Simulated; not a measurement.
Cell and atoms of amorphous Zr20O45P2:

```yaml
crystal:
  lattice:
    - [9.48582, 0.01514, 0.02310]
    - [0.01514, 9.64964, 0.08070]
    - [0.02310, 0.08070, 9.52777]
  atoms:
    - { symbol: Zr, position: [0.36239, 0.99224, 0.10755] }
    - { symbol: Zr, position: [0.64862, 0.55452, 0.67023] }
    - { symbol: Zr, position: [0.33210, 0.51056, 0.41661] }
    - { symbol: Zr, position: [0.60856, 0.90868, 0.79361] }
    - { symbol: Zr, position: [0.86800, 0.80123, 0.45025] }
    - { symbol: Zr, position: [0.85316, 0.42361, 0.91389] }
    - { symbol: Zr, position: [0.47340, 0.91944, 0.44837] }
    - { symbol: Zr, position: [0.32425, 0.70941, 0.68094] }
    - { symbol: Zr, position: [0.39457, 0.56641, 0.06685] }
    - { symbol: Zr, position: [0.56361, 0.24002, 0.89761] }
    - { symbol: Zr, position: [0.19913, 0.39798, 0.85425] }
    - { symbol: Zr, position: [0.07185, 0.41409, 0.18690] }
    - { symbol: Zr, position: [0.09741, 0.07037, 0.39029] }
    - { symbol: Zr, position: [0.85427, 0.12876, 0.66695] }
    - { symbol: Zr, position: [0.72558, 0.52686, 0.27854] }
    - { symbol: Zr, position: [0.00009, 0.48062, 0.53155] }
    - { symbol: Zr, position: [0.09605, 0.74566, 0.15420] }
    - { symbol: Zr, position: [0.96471, 0.09904, 0.02664] }
    - { symbol: Zr, position: [0.96464, 0.75663, 0.83126] }
    - { symbol: Zr, position: [0.23830, 0.04974, 0.76757] }
    - { symbol: O, position: [0.03674, 0.60970, 0.00281] }
    - { symbol: O, position: [0.47688, 0.02884, 0.92060] }
    - { symbol: O, position: [0.13862, 0.38195, 0.39358] }
    - { symbol: O, position: [0.69283, 0.37265, 0.76157] }
    - { symbol: O, position: [0.50429, 0.17744, 0.14620] }
    - { symbol: O, position: [0.96527, 0.70590, 0.60622] }
    - { symbol: O, position: [0.76871, 0.75435, 0.23737] }
    - { symbol: O, position: [0.18464, 0.10455, 0.57407] }
    - { symbol: O, position: [0.29356, 0.00602, 0.31210] }
    - { symbol: O, position: [0.82258, 0.90770, 0.77576] }
    - { symbol: O, position: [0.30085, 0.78958, 0.08017] }
    - { symbol: O, position: [0.16995, 0.83315, 0.76682] }
    - { symbol: O, position: [0.84887, 0.44856, 0.12800] }
    - { symbol: O, position: [0.54850, 0.11844, 0.40734] }
    - { symbol: O, position: [0.78512, 0.00221, 0.14825] }
    - { symbol: O, position: [0.79738, 0.61609, 0.83107] }
    - { symbol: O, position: [0.99634, 0.87869, 0.01001] }
    - { symbol: O, position: [0.40173, 0.32480, 0.33738] }
    - { symbol: O, position: [0.91350, 0.00416, 0.50639] }
    - { symbol: O, position: [0.33968, 0.24789, 0.80245] }
    - { symbol: O, position: [0.40927, 0.93180, 0.66039] }
    - { symbol: O, position: [0.76742, 0.56150, 0.48933] }
    - { symbol: O, position: [0.02137, 0.10910, 0.80332] }
    - { symbol: O, position: [0.30761, 0.57753, 0.85839] }
    - { symbol: O, position: [0.36135, 0.73725, 0.46440] }
    - { symbol: O, position: [0.19920, 0.06541, 0.00117] }
    - { symbol: O, position: [0.00985, 0.44478, 0.75616] }
    - { symbol: O, position: [0.23085, 0.58244, 0.22972] }
    - { symbol: O, position: [0.96943, 0.58696, 0.32054] }
    - { symbol: O, position: [0.53065, 0.71256, 0.75770] }
    - { symbol: O, position: [0.78354, 0.20998, 0.94940] }
    - { symbol: O, position: [0.52169, 0.57738, 0.24215] }
    - { symbol: O, position: [0.66516, 0.32479, 0.30188] }
    - { symbol: O, position: [0.03032, 0.18662, 0.22084] }
    - { symbol: O, position: [0.64488, 0.10954, 0.72003] }
    - { symbol: O, position: [0.90647, 0.29216, 0.54911] }
    - { symbol: O, position: [0.66225, 0.84589, 0.51588] }
    - { symbol: O, position: [0.54831, 0.89649, 0.22808] }
    - { symbol: O, position: [0.03432, 0.31504, 0.98581] }
    - { symbol: O, position: [0.53957, 0.42945, 0.98158] }
    - { symbol: O, position: [0.47297, 0.50505, 0.57772] }
    - { symbol: O, position: [0.26099, 0.40035, 0.06206] }
    - { symbol: O, position: [0.20400, 0.54596, 0.59152] }
    - { symbol: O, position: [0.03770, 0.87275, 0.31818] }
    - { symbol: O, position: [0.65444, 0.81927, 0.00309] }
    - { symbol: P, position: [0.53060, 0.23587, 0.29760] }
    - { symbol: P, position: [0.69216, 0.87329, 0.14920] }
```

Methods: PBE, scalar-relativistic without spin-orbit coupling; r2SCAN, scalar-relativistic without spin-orbit coupling; HSE06, scalar-relativistic without spin-orbit coupling. Neutral PBE cell, which sets geometry, pressure and energy: sampling: a 2×2×2 Γ-centred mesh; Fermi-Dirac width 0.02 eV; no spin polarisation. Exact exchange is cut at the faces of this 9 Å cell, which leaves hybrid gaps a finite-size error.

It comes from a melt-quench run on a machine-learned potential (CHGNet), relaxed afterwards by DFT. O atoms were pushed apart during the dynamics, to hinder bonds among them. The hot cell started wider than the set density and was brought back towards it in steps. It is the lowest in DFT energy of 2 quenches. It is a model cell: composition and starting density were chosen by hand, and all elements were melted together. No dispersion term was used. The quench was far faster than any real one, so the model tends to hold more defects than a real film. Values belong to this one cell and scatter from quench to quench. The volume was held where the preparation left it and the shape relaxed.

**Question.** Give the pressure, the energy against reference phases and the spacing of the highest filled and lowest empty levels.

**Answer.** 
The pressure on a 2×2×2 Γ-centred mesh is -15.6 kbar and the largest force and stress component on that mesh (the relaxation ran on the zone centre alone) is 0.11 eV/Å and 1.6 GPa. The energy relative to monoclinic ZrO2 + P2O5 (Fdd2) (lowest mix at this level among the phases computed, not always the ambient ones) comes out as 0.104 eV/atom, the level gap on a 2×2×2 Γ-centred mesh (PBE) is 3.66 eV and the level gap at the zone centre (PBE) comes out as 3.72 eV. The level gap at the zone centre (r2SCAN) comes out as 4.17 eV, the level gap at the zone centre (HSE06) is 5.24 eV and the distance between the nearest levels spread over more than a fifth of the atoms or a third of the atoms of their main element (six at least) (PBE, zone centre) is 3.76 eV.

**Question.** At PBE and the zone centre, how localised are the states just below and above the Fermi level (participation number: the atoms over which a state spreads)?

**Answer.** The highest filled state is spread over 10.6 atoms' worth, largest on O60, with weights by element (charge in smoothed Voronoi cells) O 0.95, Zr 0.05, P 0.00. The lowest empty state is spread over 22.7 atoms' worth, largest on Zr15, with weights by element (charge in smoothed Voronoi cells) Zr 0.64, O 0.36, P 0.00.

At PBE the levels at the filled edge of the gap are localised (band-tail or defect states).

Cut-offs for bonds: Zr-Zr 3.41 Å, Zr-O 2.74 Å, Zr-P 2.88 Å, O-O 1.58 Å, O-P 2.08 Å, P-P 2.50 Å. Two cations that share two anions don't count as bonded, nor two that share one unless they lie closer than Zr-Zr 3.32 Å, Zr-P 2.80 Å, P-P 2.29 Å.

Added carriers, by PBE, scalar-relativistic without spin-orbit coupling on the zone centre alone. Charged cells keep the cell fixed and stand in a uniform background, with no image correction, at a width of 0.01 eV; where the count is odd the moment is locked at 1 μB, unless the neutral cell bore moments. Each starts from the undistorted neutral geometry alone. PBE's self-interaction favours spread-out carriers, so it can miss traps that a hybrid finds.

**Question.** What happens at PBE when the cell takes an extra electron and the atoms relax?

**Answer.** Relaxation lowers the charged cell by 0.19 eV. The largest moves are O49 0.20 Å, O64 0.10 Å, O52 0.08 Å, O56 0.08 Å. The level that holds the added charge spreads over 11.9 atoms' worth, most on Zr15 (weight 0.17): a partly localised carrier. No bond crosses its cut-off with a change of over 0.15 Å (metal-metal contacts aside). Made neutral again at that geometry, the cell lies +0.38 eV from the neutral start.

**Question.** What happens at PBE when the cell takes a hole and the atoms relax?

**Answer.** Relaxation lowers the charged cell by 0.30 eV. The largest moves are O56 0.43 Å, O24 0.37 Å, O51 0.22 Å, Zr9 0.16 Å. The level that was emptied spreads over 2.8 atoms' worth, most on O60 (weight 0.54): a localised (trapped) carrier, which neighbours of that atom can share. Bonds formed: Zr14-O51. Made neutral again at that geometry, the cell lies +1.07 eV from the neutral start.
